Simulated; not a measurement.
**Response to strain and stress in TiB2**

Take TiB2 (space group P6/mmm, No. 191) as the base.

```
TiB2
1.0
    3.01738     0.00000     0.00000
   -1.50869     2.61313     0.00000
    0.00000     0.00000     3.18507
Ti B
1 2
Direct
  0.00000   0.00000   0.00000
  0.33333   0.66667   0.50000
  0.66667   0.33333   0.50000
```

Cartesian axes are those of the cell as printed.

Atoms relax in every strained cell; under biaxial strain the out-of-plane vector relaxes, under stress the whole cell.

Level of theory: PBEsol (plane waves to 420 eV, PAW, without spin-orbit coupling).

Notes on the quantities. energy relative to the base: free energy F.

| variant | energy relative to the base | pressure | volume per atom |
|---|---|---|---|
| base | 0 meV/atom | 0.0 GPa | 8.37 Å³ |
| biaxial strain +2.11 %, plane normal [001] | – | -9.0 GPa | [?] |
| biaxial strain +2.59 %, plane normal [001] | – | -10.9 GPa | 8.71 Å³ |
| isotropic strain −4.19 % | +125 meV/atom | 44.0 GPa | 7.36 Å³ |
| isotropic strain −1.32 % | +11 meV/atom | 11.5 GPa | 8.04 Å³ |
| isotropic strain +2.66 % | +41 meV/atom | -18.1 GPa | 9.06 Å³ |
| uniaxial strain ε_xx = +3.68 % | +22 meV/atom | [?] | 8.68 Å³ |
| uniaxial strain ε_yy = −2.79 % | +15 meV/atom | [?] | 8.14 Å³ |
| uniaxial strain ε_yy = −1.04 % | +2.0 meV/atom | 3.1 GPa | 8.28 Å³ |
| 1 GPa uniaxial tension along z | +0.1 meV/atom | – | 8.38 Å³ |

Question: Complete the table.

Answer: 
- biaxial strain +2.11 %, plane normal [001], volume per atom: 8.64 Å³
- uniaxial strain ε_xx = +3.68 %, pressure: -9.4 GPa
- uniaxial strain ε_yy = −2.79 %, pressure: 8.7 GPa

The k-mesh is 13×13×10, Γ-centred, with Fermi–Dirac smearing of 0.05 eV. Only the symmetry that the load breaks is released, and stability is untested. No spin polarisation for TiB2.

The program is a code for electronic structure.
